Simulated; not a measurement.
Ni on the 1x1 (111) surface of fcc Ni, ferromagnetic, one in a 2x2 cell, energies for each (21.5 Å²). Energies are against an atom of fcc Ni, ferromagnetic, without zero-point or thermal terms; each row is named by its start. No converged result for: 5 more starts.

Computed with PBE (plane waves to 420 eV, PAW).

Model: 17-atom slab, 6.0 Å thick at the start under the adsorbate (thin: gaps and levels are the slab's own), 7x7x1 mesh, Fermi-Dirac 0.1 eV, dipole correction, 8 atoms held, the rest relaxed; each run with such symmetry as its start has; spin-polarised, no spin-orbit, no U, no dispersion correction.

A negative adsorption energy means that the adsorbate is more stable on the surface than in its reference. Starts that drift may end in the same place. Heights count from the host atoms within 0.3 Å of the top one.

```tsv
starting site	E_ads (eV)	height (Å)	nearest host atom (Å)	bonded to	Δ work function (eV)	lateral drift (Å)	moment (μB)
top Ni	1.89	1.75	Ni 2.12	Ni	-1.24	0.0	11.5
hollow Ni-Ni-Ni over Ni at depth 2.0 Å	1.22	1.75	Ni 2.30	3 Ni	-1.31	0.0	11.4
bridge Ni-Ni (span 2.5 Å)	1.21	1.75	Ni 2.29	3 Ni	-1.32	0.7	11.4
```
